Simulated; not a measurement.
The structure below was relaxed with Kohn–Sham DFT with the r2SCAN functional, run with PAW and 500 eV plane waves, no SOC.

```yaml
crystal:
  lattice:
    - [3.70490, 0.00000, 0.00000]
    - [-1.85245, 3.20854, 0.00000]
    - [0.00000, 0.00000, 8.88684]
  atoms:
    - { symbol: Mg, position: [0.00000, 0.00000, 0.95199] }
    - { symbol: Mg, position: [0.00000, 0.00000, 0.45199] }
    - { symbol: Mg, position: [0.33333, 0.66667, 0.18142] }
    - { symbol: Mg, position: [0.66667, 0.33333, 0.68142] }
    - { symbol: C, position: [0.00000, 0.00000, 0.20847] }
    - { symbol: C, position: [0.00000, 0.00000, 0.70847] }
    - { symbol: C, position: [0.33333, 0.66667, 0.53249] }
    - { symbol: C, position: [0.66667, 0.33333, 0.03249] }
```

### Question
Find the space group and the Wyckoff positions.

### Answer
Space group P6₃mc (No. 186); a = b = 3.7049 Å, c = 8.8868 Å, α = β = 90.00°, γ = 120.00°

| atom | site | symmetry | x | y | z |
|---|---|---|---|---|---|
| Mg | 2a | 3m. | 0.0000 | 0.0000 | 0.4520 |
| Mg | 2b | 3m. | 0.3333 | 0.6667 | 0.1814 |
| C | 2a | 3m. | 0.0000 | 0.0000 | 0.2085 |
| C | 2b | 3m. | 0.6667 | 0.3333 | 0.0325 |

Whether these cells are dynamically stable was not tested. All final runs are without spin polarisation. The cell was made from SiC by this change: Si → Mg; the result is a hypothetical phase, not in the database extracts checked. MgC changed shape or symmetry markedly on relaxing and may have left the parent's structure type.
